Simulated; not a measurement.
A bare W wire along [111], 19 atoms a period, stretched and compressed along its axis from its relaxed period of 2.692 Å, atoms relaxed at each length.

All values below come from PBE (plane waves to 420 eV, PAW). Mesh 1×1×22. No spin polarisation, so a magnetic state wasn't tested. It repeats along c; a and b span vacuum. An idealised model, cut from the bulk lattice. Symmetry and one short period hold its shape; lower forms weren't sought. Values not marked SOC lack spin–orbit coupling. Buckling under compression is shut out by symmetry and the short period. Energies are free energies at a Fermi–Dirac width of 0.05 eV, from the unstrained cell.

```tsv
strain (%)	energy (meV a period)	axial force (nN)
-3.0	+389	-16.08
-1.5	+93	-7.66
0.0	0	+0.02
+1.5	+84	+6.43
+3.0	+316	+11.89
+6.0	+1128	+19.64
```

The slope of the force at zero strain is 470 nN.
